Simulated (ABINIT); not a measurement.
# Worked example: self-consistent single point of YIn₅Rh (P4/mmm, 7 atoms in the cell) in ABINIT

Level of theory: PBEsol, norm-conserving pseudopotentials (PseudoDojo nc-sr-04 PBEsol standard) (plane waves; ABINIT 10.0.3).

This input was run:

```
# YIn5Rh, PseudoDojo nc-sr-04 PBEsol standard
pp_dirpath "./"
pseudos "Y.upf, In.upf, Rh.upf"
acell 3*1.0 Angstrom
rprim
         4.6378200000    0.0000000000    0.0000000000
         0.0000000000    4.6378200000    0.0000000000
         0.0000000000    0.0000000000    7.4429300000
natom 7
ntypat 3
znucl 39 49 45
typat 1 2 2 2 2 2 3
xcart
         0.0000000000    0.0000000000    0.0000000000
         0.0000000000    2.3189100000    2.2435223899
         0.0000000000    2.3189100000    5.1994076101
         2.3189100000    0.0000000000    2.2435223899
         2.3189100000    0.0000000000    5.1994076101
         2.3189100000    2.3189100000    0.0000000000
         0.0000000000    0.0000000000    3.7214650000
      Angstrom
ecut 44
ixc -116133
occopt 3
tsmear 0.136 eV
nband 59
kptopt 1
ngkpt 5 5 3
nshiftk 1
shiftk 0 0 0
nstep 60
tolvrs 1.0e-12
prtwf 0
prtden 0
enunit 1
```

Output, abridged:

```
 Symmetries : space group P4/m m m (#123); Bravais tP (primitive tetrag.)

 -outvars: echo values of preprocessed input variables --------
            acell      1.8897261329E+00  1.8897261329E+00  1.8897261329E+00 Bohr
             ecut      4.40000000E+01 Hartree
           enunit           1
              ixc     -116133
         kptrlatt        5    0    0      0    5    0      0    0    3
          kptrlen      4.21952980E+01
            natom           7
            nband          59
            ngfft          54      54      90
             nkpt          12
            nstep          60
             nsym          16
           ntypat           3
           occopt           3
            rprim      4.6378200000E+00  0.0000000000E+00  0.0000000000E+00
                       0.0000000000E+00  4.6378200000E+00  0.0000000000E+00
                       0.0000000000E+00  0.0000000000E+00  7.4429300000E+00
          spgroup         123
           tolvrs      1.00000000E-12
           tsmear      4.99790825E-03 Hartree
            typat      1  2  2  2  2  2  3
             xred      0.0000000000E+00  0.0000000000E+00  0.0000000000E+00
                       0.0000000000E+00  5.0000000000E-01  3.0143000000E-01
                       0.0000000000E+00  5.0000000000E-01  6.9857000000E-01
                       5.0000000000E-01  0.0000000000E+00  3.0143000000E-01
                       5.0000000000E-01  0.0000000000E+00  6.9857000000E-01
                       5.0000000000E-01  5.0000000000E-01  0.0000000000E+00
                       0.0000000000E+00  0.0000000000E+00  5.0000000000E-01
            znucl       39.00000   49.00000   45.00000

== DATASET  1 ==================================================================

 Real(R)+Recip(G) space primitive vectors, cartesian coordinates (Bohr,Bohr^-1):
 R(1)=  8.7642097  0.0000000  0.0000000  G(1)=  0.1141004  0.0000000  0.0000000
 R(2)=  0.0000000  8.7642097  0.0000000  G(2)=  0.0000000  0.1141004  0.0000000
 R(3)=  0.0000000  0.0000000 14.0650993  G(3)=  0.0000000  0.0000000  0.0710980
 Unit cell volume ucvol=  1.0803596E+03 bohr^3
 Angles (23,13,12)=  9.00000000E+01  9.00000000E+01  9.00000000E+01 degrees

 getcut: wavevector=  0.0000  0.0000  0.0000  ngfft=  54  54  90
         ecut(hartree)=     44.000   => boxcut(ratio)=   2.06343

12 -116133 2 -1 1746                          pspcod,pspxc,lmax,lloc,mmax
     nproj     2     2     2

12 -116133 2 -1 1940                          pspcod,pspxc,lmax,lloc,mmax
     nproj     2     2     2

12 -116133 2 -1 1568                          pspcod,pspxc,lmax,lloc,mmax
     nproj     2     2     2

   1.54342013E+04                                ecore*ucvol(ha*bohr**3)

_setup2: Arith. and geom. avg. npw (full set) are   15059.640   15059.628

--- !BeginCycle
solver: {iscf: 7, nstep: 60, nline: 4, wfoptalg: 0, }
tolerances: {tolvrs: 1.00E-12, }
...

     iter   Etot(hartree)      deltaE(h)  residm     vres2
 ETOT  1  -485.49909851925    -4.855E+02 4.554E-01 1.324E+04
 ETOT  2  -486.48903495627    -9.899E-01 3.392E-02 4.422E+04
 ETOT  3  -489.03864552988    -2.550E+00 1.388E-02 9.183E+03
 ETOT  4  -489.45037084957    -4.117E-01 2.436E-02 2.454E+03
 ETOT  5  -489.60605300436    -1.557E-01 4.455E-03 1.533E+01
 ETOT  6  -489.59794679611     8.106E-03 3.463E-03 1.446E+02
   [... 6 lines left out ...]
 ETOT 13  -489.60730126559    -1.137E-12 1.150E-04 4.551E-08
 ETOT 14  -489.60730126556     3.314E-11 4.334E-05 1.954E-09
 ETOT 15  -489.60730126556    -1.876E-12 6.752E-05 8.255E-12
 ETOT 16  -489.60730126557    -1.097E-11 2.869E-05 5.500E-12
 ETOT 17  -489.60730126560    -2.626E-11 3.830E-05 8.193E-14

 At SCF step   17       vres2   =  8.19E-14 < tolvrs=  1.00E-12 =>converged.

 Cartesian components of stress tensor (hartree/bohr^3)
  sigma(1 1)=  6.07172042E-05  sigma(3 2)=  0.00000000E+00
  sigma(2 2)=  6.07172042E-05  sigma(3 1)=  0.00000000E+00
  sigma(3 3)=  6.56259630E-05  sigma(2 1)=  0.00000000E+00

 ----iterations are completed or convergence reached----

 reduced coordinates (array xred) for    7 atoms
       0.000000000000      0.000000000000      0.000000000000
       0.000000000000      0.500000000000      0.301430000000
       0.000000000000      0.500000000000      0.698570000000
       0.500000000000      0.000000000000      0.301430000000
       0.500000000000      0.000000000000      0.698570000000
       0.500000000000      0.500000000000      0.000000000000
       0.000000000000      0.000000000000      0.500000000000
 cartesian forces (eV/Angstrom) at end:
    1     -0.00000000000000    -0.00000000000000    -0.00000000000000
    2     -0.00000000000000    -0.00000000000000    -0.06368381434091
    3     -0.00000000000000    -0.00000000000000     0.06368381434091
    4     -0.00000000000000    -0.00000000000000    -0.06368381434091
    5      0.00000000000000    -0.00000000000000     0.06368381434091
    6     -0.00000000000000    -0.00000000000000    -0.00000000000000
    7     -0.00000000000000    -0.00000000000000    -0.00000000000000
 frms,max,avg= 2.7793895E-02 6.3683814E-02   0.000E+00  0.000E+00  0.000E+00 e/A
 length scales=  1.889726132886  1.889726132886  1.889726132886 bohr
              =  1.000000000000  1.000000000000  1.000000000000 angstroms
 Fermi (or HOMO) energy (eV) =   8.46228   Average Vxc (eV)= -11.32236
 Eigenvalues (   eV  ) for nkpt=  12  k points:
 kpt#   1, nband= 59, wtk=  0.01333, kpt=  0.0000  0.0000  0.0000 (reduced coord)
 -69.62731  -37.59358  -37.59358  -37.54958  -34.31341  -14.38304  -14.37259  -14.37259
  -6.43398   -6.37816   -6.30914   -6.30428   -6.29594   -6.28097   -6.28097   -6.23011
  -6.23011   -6.20843   -6.08302   -6.08302   -6.07361   -6.04462   -6.01957   -6.00826
  -6.00110   -6.00110   -5.93577   -5.91012   -5.79982   -5.79982   -5.77569   -5.76847
  -5.76381   -1.07107    1.66174    2.24264    3.63197    5.31107    5.31107    5.93409
   6.48982    6.63272    6.66333    6.66333    7.71877    9.05485    9.05485    9.67946
  10.04049   10.30571   10.37961   10.58513   10.58513   11.53454   12.21652   12.61568
  12.61568   12.72032   13.76226
 prteigrs : prtvol=0 or 1, do not print more k-points.

--- !EnergyTerms
comment             : Components of total free energy in Hartree
kinetic             :  2.59236627488892E+02
hartree             :  1.09635803364446E+02
xc                  : -1.26017332646196E+02
Ewald energy        : -3.23452385619674E+02
psp_core            :  1.42861709083094E+01
local_psp           : -3.60948322041477E+02
non_local_psp       : -6.23416475804960E+01
internal            : -4.89601086126196E+02
'-kT*entropy'       : -6.21513940264503E-03
total_energy        : -4.89607301265599E+02
total_energy_eV     : -1.33228922153969E+04
band_energy         : -2.53519060794892E+01
...

-Cartesian components of stress tensor (GPa)         [Pressure= -1.8345E+00 GPa]
- sigma(1 1)=  1.78636152E+00  sigma(3 2)=  0.00000000E+00
- sigma(2 2)=  1.78636152E+00  sigma(3 1)=  0.00000000E+00
- sigma(3 3)=  1.93078217E+00  sigma(2 1)=  0.00000000E+00

 Calculation completed.
```

The run converged in 17 iterations.

The starting cell comes from a database of computed structures (which also holds hypothetical and non-ambient phases and stackings), without a prior relaxation at this level. Spin polarisation is off.

Cost on one core of a shared machine: roughly 20 min.
